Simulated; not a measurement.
# Effective masses and thermopower of InP under load (space group R3m)

Here is the system:

```yaml
crystal:
  lattice:
    - [-0.04577, 2.90674, 2.90674]
    - [2.90674, -0.04577, 2.90674]
    - [2.90674, 2.90674, -0.04577]
  atoms:
    - { symbol: In, position: [0.99858, 0.99858, 0.99858] }
    - { symbol: P, position: [0.25142, 0.25142, 0.25142] }
```

All values below come from PBEsol with spin-orbit coupling, rigid bands (plane waves, PAW). Condition of this run: uniaxial stress along [111] of 2 GPa (compression positive) (the target of the relaxation). Cell: cell and atoms relaxed with PBEsol, then loaded as said.

| Quantity | Value |
|---|---|
| band gap | 0.51 eV |
| electron conductivity mass (300 K, dilute) | 0.060 mₑ |
| hole conductivity mass (300 K, dilute) | 0.32 mₑ |
| effective density of states N_c (300 K) | 3.4e17 cm⁻³ |
| effective density of states N_v (300 K) | 8.6e18 cm⁻³ |
| density-of-states mass, electrons | 0.056 mₑ |
| density-of-states mass, holes | 0.49 mₑ |
| Seebeck coefficient, n-type 1e19 cm⁻³, 300 K | -45 μV/K |
| Seebeck coefficient, p-type 1e19 cm⁻³, 300 K | 241 μV/K |
| best p-type power factor at 300 K for τ = 10 fs (best axis; densities from 1e16 to 1e21 cm⁻³ tried, whether or not they can be reached) | 11.3 μW/(cm·K²) at 3e20 cm⁻³ |

Rigid bands; masses and Seebeck coefficients take one relaxation time τ for all states and one kind of carrier; polarons and phonon drag are left out.
